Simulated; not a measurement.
An input (DFT with PBEsol-D3(BJ), PAW potentials and a 420 eV plane-wave cutoff, no SOC):

Input:
```yaml
crystal:
  lattice:
    - [4.158401412, 0, 0]
    - [-2.079200706, 3.6012812619, 0]
    - [0, 0, 5.2885353503]
  atoms:
    - { symbol: B, position: [0.3333333333, 0.6666666667, 0.25] }
    - { symbol: B, position: [0.6666666667, 0.3333333333, 0.75] }
    - { symbol: Bi, position: [0.3333333333, 0.6666666667, 0.75] }
    - { symbol: Bi, position: [0.6666666667, 0.3333333333, 0.25] }
basis: { ecutwfc: 420, ecutrho_ratio: 4, xc_grid: 2, fft_grid_basis: typed }
kpoints: { mp_grid: { grid: [13, 13, 9] } }
hamiltonian:
  xc: pbesol
  dispersion: d3bj
  pseudopotentials: { kind: paw }
scf: { occupations: { method: fermi_dirac, width: 0.05 }, convergence: { dr2_threshold: 0.0000000004 } }
output: { forces: true, stress: true }
checkpoint: { write: state.ck, write_every: 1000 }
```

Task: Which set-up lines will the program print for symmetry, k-points, plane waves at Γ and bands?

Result: Space group P63/mmc (ITA 194) with 24 operations, k-points 105 of 1521, 1535 plane waves at Γ, 22 bands.

Swap products start from the parent's structure and symmetry; they can be hypothetical, and stability was not tested. BiB changed shape or symmetry markedly on relaxing and may have left the parent's structure type.
